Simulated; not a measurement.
# Element substitutions in CdSe

The parent structure is CdSe in the wurtzite structure (space group P6_3mc, No. 186).

```yaml
crystal:
  lattice:
    - [4.34005, 0.00000, 0.00000]
    - [-2.17003, 3.75860, 0.00000]
    - [0.00000, 0.00000, 7.07879]
  atoms:
    - { symbol: Cd, position: [0.66667, 0.33333, 0.00054] }
    - { symbol: Cd, position: [0.33333, 0.66667, 0.50054] }
    - { symbol: Se, position: [0.66667, 0.33333, 0.62466] }
    - { symbol: Se, position: [0.33333, 0.66667, 0.12466] }
```

Each row replaces one element on all its sites; cell and atoms are relaxed.

Computed with plane-wave PAW DFT at the r2SCAN level (unnamed code 500 eV), no spin-orbit coupling.

| case | volume per atom | space group |
|---|---|---|
| base | 28.87 Å³ | P6_3mc (No. 186) |
| Se → As | 26.66 Å³ | P6_3mc (No. 186) |
| Se → Ge | 26.46 Å³ | P6_3/mmc (No. 194) |
| Cd → Cu | 20.11 Å³ | P6_3mc (No. 186) |

Stability against distortions was not tested. As relaxed here, CdAs, CdGe and CuSe are hypothetical phases, not in the database extracts checked. All final runs are without spin polarisation. CdGe left the wurtzite structure on relaxing: its layers became flat, and each atom has five neighbours instead of four. CdAs kept its space group and fourfold coordination, but its cell stretched markedly along c and shrank along a.
